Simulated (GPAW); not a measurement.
Worked example: self-consistent single point of SrAl2B2O7 (R32, 12 atoms in the cell) in GPAW.

Method: LDA (Perdew-Wang 92), GPAW PAW datasets LDA (gpaw-data 1.0.1) (plane waves; GPAW).

```xyz
12
Lattice="2.4715 1.4269 8.1257 -2.4715 1.4269 8.1257 0.0000 -2.8538 8.1257" Properties=species:S:1:pos:R:3 pbc="T T T"
Sr     0.0000     0.0000     0.0000
Al     0.0000     0.0000    10.4981
Al     0.0000     0.0000    13.8790
B      0.0000     0.0000     6.4521
B      0.0000     0.0000    17.9250
O     -1.1133    -1.1805     9.7385
O      1.5790    -0.3739     9.7385
O     -0.4657     1.5543     9.7385
O     -0.4657    -1.5543    14.6386
O     -1.1133     1.1805    14.6386
O      1.5790     0.3739    14.6386
O      0.0000     0.0000    12.1885
```

Reference input (self-consistent single point, DFT LDA (Perdew-Wang 92), plane waves, GPAW PAW datasets LDA (gpaw-data 1.0.1)): mode = pw; ecut = 950 eV; xc = LDA; kpts = 3 3 3; mesh shift (steps) = 0 0 0; occupations.name = fermi-dirac; occupations.width = 0.01 eV; nbands = -8; convergence.bands = -6; symmetry.symmorphic = false; symmetry.tolerance = 0.0005; maxiter = 120. This run's input differs from it in these lines:

```diff
@@ -22,3 +22,3 @@
 
-calc = GPAW(mode={'name': 'pw', 'ecut': 950},
+calc = GPAW(mode={'name': 'pw', 'ecut': 380},
             xc='LDA',
```

The program printed (abridged):

```
     iter     time        total  log10-change:
                         energy   eigst   dens
iter:   1 --:--:--   -90.985741   +0.14
iter:   2 --:--:--   -89.405235   -0.86  -0.81
iter:   3 --:--:--   -84.347164   -0.72  -0.85
iter:   4 --:--:--   -84.211144   -0.93  -1.14
iter:   5 --:--:--   -83.831063   -1.29  -1.32
iter:   6 --:--:--   -83.711313   -1.74  -1.72
iter:   7 --:--:--   -83.848827   -1.89  -2.14
iter:   8 --:--:--   -83.686280   -2.33  -1.78
iter:   9 --:--:--   -83.696055   -3.14  -2.54
iter:  10 --:--:--   -83.685862c  -3.46  -2.35
iter:  11 --:--:--   -83.685799c  -3.90  -2.86
iter:  12 --:--:--   -83.685819c  -4.34  -3.01
iter:  13 --:--:--   -83.685519c  -4.66  -3.02
iter:  14 --:--:--   -83.685572c  -5.12  -3.24
iter:  15 --:--:--   -83.685515c  -5.66  -3.23
iter:  16 --:--:--   -83.685601c  -4.89  -3.29
iter:  17 --:--:--   -83.685495c  -5.25  -3.46
iter:  18 --:--:--   -83.685492c  -5.91  -3.82
iter:  19 --:--:--   -83.685496c  -6.08  -3.93
iter:  20 --:--:--   -83.685489c  -6.46  -3.92
iter:  21 --:--:--   -83.685489c  -7.22  -4.23c
iter:  22 --:--:--   -83.685489c  -7.10  -4.26c
iter:  23 --:--:--   -83.685488c  -7.45c -4.25c
Converged after 23 iterations.

Dipole moment: (-0.000000, -0.000000, -0.000000) |e|*Ang

Energy contributions relative to reference atoms: (reference = -115074.162725)

Kinetic:        +10.575640
Potential:       +2.708554
External:        +0.000000
XC:             -95.728798
Entropy (-ST):   -0.000000
Local:           -1.240883
SIC:             +0.000000
--------------------------
Free energy:    -83.685488
Extrapolated:   -83.685488

Showing only first 2 kpts
 Kpt  Band  Eigenvalues  Occupancy
  0    30      0.95036    2.00000
  0    31      0.95036    2.00000
  0    32      5.29380    0.00000
  0    33      7.21354    0.00000

  1    30      0.78000    2.00000
  1    31      0.86632    2.00000
  1    32      7.46574    0.00000
  1    33      7.48367    0.00000

Fermi level: 1.70482

Gap: 4.285 eV
Transition (v -> c):
   [... lines left out ...]
Direct gap: 4.343 eV
   [... lines left out ...]
  6 O     0.32582   -0.30195   -0.00070
  7 O     0.09859    0.43314   -0.00070
  8 O     0.09859   -0.43314    0.00070
  9 O    -0.42440    0.13119    0.00070
 10 O     0.32582    0.30195    0.00070
 11 O    -0.00000    0.00000    0.00000

Stress tensor:
     0.390440    -0.000000    -0.000000
    -0.000000     0.390440    -0.000000
    -0.000000    -0.000000     0.387517
Stress (GPa, Voigt): [62.5554 62.5554 62.0871 -0.     -0.     -0.    ]
```

The run converged in 23 iterations. GPAW prints stress with tension positive. The 62.6 GPa printed here is mostly Pulay stress from the low cutoff, not a real strain of the crystal: at 950 eV the same cell gives 5.8 GPa. Against the reference run the free energy rises by 1.48 eV/atom, the largest force goes from 0.294 to 0.444 eV/Å and the gap on the mesh goes from 4.442 to 4.285 eV.

The starting cell comes from a database of computed structures (which also holds hypothetical and non-ambient phases and stackings), without a prior relaxation at this level.

Cost on one core of a shared machine: roughly 80 s.
